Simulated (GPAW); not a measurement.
## How far to go with shifted k-point meshes: I (Cm, 4 atoms in the cell)

```
I
1.0
    2.40218    -3.64590     0.00000
    2.40218     3.64590     0.00000
    0.00000     0.00000     9.81937
I
4
Direct
  0.84600   0.84600   0.88809
  0.65400   0.65400   0.38300
  0.34600   0.34600   0.61700
  0.15400   0.15400   0.11700
```

Method: PBE, GPAW PAW datasets PBE (gpaw-data 1.0.1) (plane waves; GPAW).

Base settings: mode = pw; ecut = 600 eV; xc = PBE; kpts = 3 3 1; mesh shift (steps) = 0 0 0; occupations.name = fermi-dirac; occupations.width = 0.02 eV; nbands = -6; convergence.density = 1e-05 e/electron; convergence.bands = -4.

In this ladder: kpts_shift = 0.5 0.5 0.5.

Only quantities that move along the ladder and can be compared are tabulated.

The count of work is k-points × plane waves × bands × iterations; it is no time. Core times come from one kind of shared machine, to one figure; runs under 30 s give none.

The starting cell has typed, rounded lattice constants, without a prior relaxation at this level. Its lattice was rescaled by up to half a per cent. One atom was moved a little off its site on purpose. In the base run, forces exceed 1 eV/Å.

Steps (kpts): 2 2 1; 3 3 1; 3 3 2; 4 4 2; 5 5 2; 6 6 3; 7 7 3; 9 9 4; 10 10 4; 12 12 5.

### Question
What is the coarsest kpts that holds the free energy within 5 meV/atom of the last step, with all finer ones?

### Answer
3 3 2, at 0.030 of the last step's count of work and about 0.08 of the last step's time; the step before is off by 37 meV/atom.

### Question
What is the coarsest kpts that holds the forces within 0.005 eV/Å of the last step, with all finer ones?

### Answer
6 6 3, at 0.17 of the last step's count of work and about 0.3 of the last step's time; the step before is off by 0.010 eV/Å.

### Question
What is the coarsest kpts that holds the pressure within 0.05 GPa of the last step, with all finer ones?

### Answer
3 3 2, at 0.030 of the last step's count of work and about 0.08 of the last step's time; the step before is off by 0.28 GPa.

```csv
kpts,free energy less the last step's (meV/atom),pressure (GPa),largest difference of a force vector from the last step's (eV/Å),count of work / last,core time / last (rough)
2 2 1,36.44,1.41,0.433,0.0086,–
3 3 1,37.32,1.60,0.111,0.019,–
3 3 2,-0.91,1.30,0.031,0.030,0.08
4 4 2,-1.99,1.29,0.017,0.049,0.08
5 5 2,-1.25,1.30,0.010,0.073,0.1
6 6 3,0.05,1.31,0.000,0.17,0.3
7 7 3,0.04,1.31,0.001,0.22,0.4
9 9 4,0.00,1.31,0.000,0.44,0.4
10 10 4,0.00,1.31,0.000,0.56,0.7
12 12 5,0.00,1.31,0.000,1.0,1
```

Two neighbours can agree and both be off: 2 2 1 and 3 3 1 differ by 0.88 meV/atom in the free energy, yet lie about 37 meV/atom from the last step.
